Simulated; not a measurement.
(BaO)6/(AgBr)6 rock salt (001) superlattice on BaO, space group P4/nmm.

The geometry comes from a PBE relaxation.

```
CELL_PARAMETERS angstrom
      3.94120     0.00000     0.00000
      0.00000     3.94120     0.00000
      0.00000     0.00000    36.46131
ATOMIC_POSITIONS crystal
  Ba 0.00000 0.00000 0.01008
  O  0.50000 0.50000 0.01300
  Ba 0.50000 0.50000 0.08678
  O  0.00000 0.00000 0.08613
  Ba 0.00000 0.00000 0.16311
  O  0.50000 0.50000 0.16348
  Ba 0.50000 0.50000 0.23953
  O  0.00000 0.00000 0.23915
  Ba 0.00000 0.00000 0.31586
  O  0.50000 0.50000 0.31651
  Ba 0.50000 0.50000 0.39256
  O  0.00000 0.00000 0.38964
  Ag 0.00000 0.00000 0.45472
  Br 0.50000 0.50000 0.48063
  Ag 0.50000 0.50000 0.57801
  Br 0.00000 0.00000 0.57047
  Ag 0.00000 0.00000 0.65323
  Br 0.50000 0.50000 0.65949
  Ag 0.50000 0.50000 0.74940
  Br 0.00000 0.00000 0.74314
  Ag 0.00000 0.00000 0.82463
  Br 0.50000 0.50000 0.83216
  Ag 0.50000 0.50000 0.94792
  Br 0.00000 0.00000 0.92201
```

Method: PBE with spin-orbit coupling (plane waves to 420 eV, PAW). PBE gaps are too small against experiment. Its k-point mesh 6×6×1, Fermi–Dirac width 0.01 eV.

Problem. List the levels next to the gap at Γ of this cell's own (folded) zone, from the top of the valence band (the table ends after a fixed count of bands, which can cut a degenerate set).

Solution. 
```json
[
 {"band": "v8", "E − E_v (eV)": "-1.578"},
 {"band": "v7", "E − E_v (eV)": "-1.578"},
 {"band": "v6", "E − E_v (eV)": "-1.552"},
 {"band": "v5", "E − E_v (eV)": "-1.552"},
 {"band": "v4", "E − E_v (eV)": "-1.546"},
 {"band": "v3", "E − E_v (eV)": "-1.546"},
 {"band": "v2", "E − E_v (eV)": "-1.533"},
 {"band": "v1", "E − E_v (eV)": "-1.533"},
 {"band": "c1", "E − E_v (eV)": "0.396"},
 {"band": "c2", "E − E_v (eV)": "0.396"},
 {"band": "c3", "E − E_v (eV)": "0.583"},
 {"band": "c4", "E − E_v (eV)": "0.583"},
 {"band": "c5", "E − E_v (eV)": "0.794"},
 {"band": "c6", "E − E_v (eV)": "0.794"},
 {"band": "c7", "E − E_v (eV)": "1.054"},
 {"band": "c8", "E − E_v (eV)": "1.054"}
]
```
